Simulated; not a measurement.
A set of related cells and their work function (top / bottom face where they differ).

Cell A: a slab of MgB2 (P6/mmm) cut along (0001), 13 atoms, hexagonal cell of 3.08 Å (8.2 Å²), symmetry P6/mmm, 13.9 Å thick under 16 Å of vacuum, in-plane vectors held at the crystal's; planes from bottom to top: Mg | B2 | Mg | B2 | Mg | B2 | Mg | B2 | Mg; all atoms within 0.5 Å of the crystal's sites, so no reconstruction; spin state with PBE: run without spin, k-point mesh 11×11×1.
```xyz
13
Lattice="3.0775 0.0000 0.0000 -1.5387 2.6652 0.0000 0.0000 0.0000 30.0653" Properties=species:S:1:pos:R:3 pbc="T T T"
Mg     0.0000     0.0000     8.0665
B      1.5387     0.8884     9.7466
B      0.0000     1.7768     9.7466
Mg     0.0000     0.0000    11.5214
B      1.5387     0.8884    13.2621
B      0.0000     1.7768    13.2621
Mg     0.0000     0.0000    15.0327
B      1.5387     0.8884    16.8032
B      0.0000     1.7768    16.8032
Mg     0.0000     0.0000    18.5439
B      1.5387     0.8884    20.3187
B      0.0000     1.7768    20.3187
Mg     0.0000     0.0000    21.9988
```

Cell B: a slab of MgB2 (P6/mmm) cut along (0001), 14 atoms, hexagonal cell of 3.08 Å (8.2 Å²), symmetry P6/mmm, 14.1 Å thick under 16 Å of vacuum, in-plane vectors held at the crystal's; planes from bottom to top: B2 | Mg | B2 | Mg | B2 | Mg | B2 | Mg | B2; all atoms within 0.5 Å of the crystal's sites, so no reconstruction; spin state with PBE: run without spin, k-point mesh 11×11×1.
```xyz
14
Lattice="3.0775 0.0000 0.0000 -1.5387 2.6652 0.0000 0.0000 0.0000 30.0653" Properties=species:S:1:pos:R:3 pbc="T T T"
B      1.5387     0.8884     7.9957
B      0.0000     1.7768     7.9957
Mg     0.0000     0.0000     9.7213
B      1.5387     0.8884    11.5143
B      0.0000     1.7768    11.5143
Mg     0.0000     0.0000    13.2827
B      1.5387     0.8884    15.0327
B      0.0000     1.7768    15.0327
Mg     0.0000     0.0000    16.7826
B      1.5387     0.8884    18.5510
B      0.0000     1.7768    18.5510
Mg     0.0000     0.0000    20.3440
B      1.5387     0.8884    22.0696
B      0.0000     1.7768    22.0696
```

Computed with an electronic-structure code (plane waves, PAW), the program's default PAW set, cutoff 420 eV, 500 eV for r2SCAN. The structures are at rest with PBE, within the held lattices; other levels are single points on them. Neutral cells; Fermi-Dirac smearing of at most 0.05 eV in the solids, energies taken to zero width. The lattices are those relaxed with PBE, so at other levels the solids can be strained, which adds to the spread. The structures are the rest points that the relaxations reached, not proven lowest. Values are for these cell sizes. A dispersion term ran beside these levels; it doesn't touch the electrons. Vacuum level less Fermi level; the slabs are metallic.

Question: Predict the work function (top / bottom face where they differ) (eV) of each cell with r2SCAN.

Answer: 
```
cell  r2SCAN
----  ------
A       4.18
B       5.97
```

With r2SCAN the top face's value of B exceeds that of A by 1.79 eV.

Question: Does the picture change with the functional?

Answer: 
```tsv
cell	PBE
A	4.10
B	5.87
```

With PBE the top face's value of B exceeds that of A by 1.77 eV.

The program is a code for electronic structure.
